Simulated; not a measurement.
Consider a 16-atom cell of (Al,In)As started in the zinc blende structure, site fractions Al 0.875, In 0.125, short-range order -0.14 in the first shell of the mixed sites (0 is random, a negative value favours unlike neighbours), space group F-43m at the end, an ordered arrangement that its symmetry holds. Its start:

```
Al7InAs8
1.0
    0.00000     5.79021     5.79021
    5.79021     0.00000     5.79021
    5.79021     5.79021     0.00000
In Al As
1 7 8
Direct
  0.00000   0.00000   0.00000
  0.99928   0.99928   0.50072
  0.99928   0.50072   0.99928
  0.99928   0.50072   0.50072
  0.50072   0.99928   0.99928
  0.50072   0.99928   0.50072
  0.50072   0.50072   0.99928
  0.50000   0.50000   0.50000
  0.13206   0.13206   0.13206
  0.13206   0.13206   0.60382
  0.13206   0.60382   0.13206
  0.12611   0.62463   0.62463
  0.60382   0.13206   0.13206
  0.62463   0.12611   0.62463
  0.62463   0.62463   0.12611
  0.62463   0.62463   0.62463
```

The mixing enthalpy is taken against the end members in the zinc blende type, relaxed in the same cell and mesh.

The numbers are results of PBE (plane waves to 420 eV, PAW), not measurements. Scalar-relativistic, without spin–orbit coupling; PBE gaps are too small against experiment. Its k-point mesh 4×4×4, Fermi–Dirac width 0.01 eV.

```
end member  weight  volume per atom (Å³)  PBE gap (eV)
----------  ------  --------------------  ------------
AlAs         0.875                 23.52          1.51
InAs         0.125                 29.65          0.00
```

Q: Predict the alloy's volume, bond lengths, mixing enthalpy and gap.

A: 
| Item | Result |
|---|---|
| volume per atom | 24.18 Å³ |
| Al–As bonds | 2.489 Å on average, from 2.471 to 2.504 (28) |
| As–In bonds | 2.616 Å on average, from 2.616 to 2.616 (4) |
| mixing enthalpy per site of the mixed sublattice | 20 meV |
| departure of the mean lattice parameter from Vegard's line | under 0.15 %, inside the noise of the relaxations |
| PBE gap over the mesh and listed points off it | 1.41 eV |
